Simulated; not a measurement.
The parent structure is ZnS in the wurtzite structure (space group P6_3mc, No. 186; a = 3.845 Å, c = 6.306 Å). Axes: x lies along a and z along c of the hexagonal cell.

Calculations: Kohn–Sham DFT with the PBE functional, run with PAW and 420 eV plane waves, without spin-orbit coupling, earlier PAW set.

Modification: the cell is stretched by 0.88 % along y with no lateral relaxation, atoms relaxed at fixed cell.

Question: Predict the stress tensor and what it implies for the stiffness.

Answer: Stress of the strained cell less that of the base (GPa, compression positive):
```
  -0.44    0.00    0.00
   0.00   -1.00    0.00
   0.00    0.00   -0.33
```

Then −Δσ_ii/ε with ε = 0.0088 gives relaxed-ion elastic constants: C22 ≈ 114 GPa, C12 ≈ 49 GPa and C23 ≈ 38 GPa.

Stability against distortions was not tested.
